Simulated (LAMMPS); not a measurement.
Segregation of Pt to boundaries in Au (fcc) at 0 K. Negative energies mean binding; the share of binding sites leaves out weak ones, which bind by less than about 0.05 eV.

Computed with classical force field (static), pair style eam, the elements' _u3.eam files (universal-3 set of Foiles, Baskes and Daw); code LAMMPS.

| boundary | strongest binding | binding sites | boundary energy |
|---|---|---|---|
| Σ11 symmetric tilt [1-10] (332) | -0.02 eV | 0 % | 0.475 J/m² |
| Σ17 symmetric tilt [001] (410) | -0.05 eV | 4 % | 0.639 J/m² |
| Σ17 symmetric tilt [1-10] (223) | -0.08 eV | 40 % | 0.406 J/m² |
| Σ21 symmetric tilt [111] (4-51) | -0.02 eV | 0 % | 0.529 J/m² |
| Σ27 symmetric tilt [1-10] (552) | -0.09 eV | 13 % | 0.566 J/m² |
| Σ3 symmetric tilt [1-10] (112) | -0.06 eV | 12 % | 0.387 J/m² |
| Σ37 symmetric tilt [001] (610) | -0.09 eV | 3 % | 0.583 J/m² |
| Σ39 symmetric tilt [111] (5-72) | -0.04 eV | 0 % | 0.602 J/m² |
| Σ65 symmetric tilt [001] (810) | -0.10 eV | 13 % | 0.526 J/m² |
| Σ89 symmetric tilt [001] (850) | -0.03 eV | 0 % | 0.573 J/m² |

Caution (row Σ65 symmetric tilt [001] (810)): the lowest energy was reached by under three starts, so a lower structure may have been missed.
